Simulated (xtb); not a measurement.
xtb 6.7.1, GFN2-xTB: V(O)(NEt2)(Me)2 (CC[N](CC)[V]([CH3])([CH3])=[O]), 25 atoms. The geometry is a generated start, not checked to be a minimum at this level.

```json
{
 "run_flags": "--grad",
 "method": "GFN2-xTB",
 "--acc": "1 (default)",
 "--etemp (K)": "300 (default)",
 "basis_functions": "58",
 "valence_electrons": "56"
}
```

```xyz
25

V      0.9340     0.0275     0.8673
O      2.2957    -0.1591     0.2216
N     -0.3226    -0.5682    -0.1644
C     -1.5834     0.0883     0.0277
C     -1.7939     1.2879    -0.9077
C     -0.1947    -1.3997    -1.3342
C      0.6007    -0.7023    -2.4448
H     -2.4085    -0.6289    -0.1167
H     -1.6339     0.4433     1.0692
H     -2.6763     1.8497    -0.6059
H     -0.9195     1.9400    -0.8658
H     -1.9377     0.9553    -1.9330
H      0.3567    -2.3025    -1.0373
H     -1.1841    -1.6976    -1.7103
H      1.5211    -0.3040    -2.0084
H      0.8559    -1.4151    -3.2262
H      0.0310     0.1128    -2.8861
C      1.0307     1.8941     1.5812
H      0.0592     2.1710     2.0166
H      1.3155     2.6692     0.8636
H      1.7778     1.9066     2.3849
C      0.9716    -1.3615     2.3283
H      0.9897    -2.3986     1.9882
H      0.0663    -1.2071     2.9298
H      1.8488    -1.2008     2.9623
```

Charge 0 and multiplicity 1 are set for this test and not shown to be the ground state.

One run each on 1 thread. Values of broydamp tried: 0.02, 0.05, 0.1, 0.2, 0.4 (default), 0.6, 0.8, 1.

Q: How does the count of SCC iterations change with broydamp, and where is it least?

A: Fewest SCC iterations, within one of each other: 0.1 with 18, 0.2 with 18. The count rises to 28 at 0.02. All converge to one solution.

```tsv
broydamp	SCC iterations	end
0.02	28	same solution
0.05	23	same solution
0.1	18	same solution
0.2	18	same solution
0.4 (default)	20	same solution
0.6	20	same solution
0.8	23	same solution
1	27	same solution
```
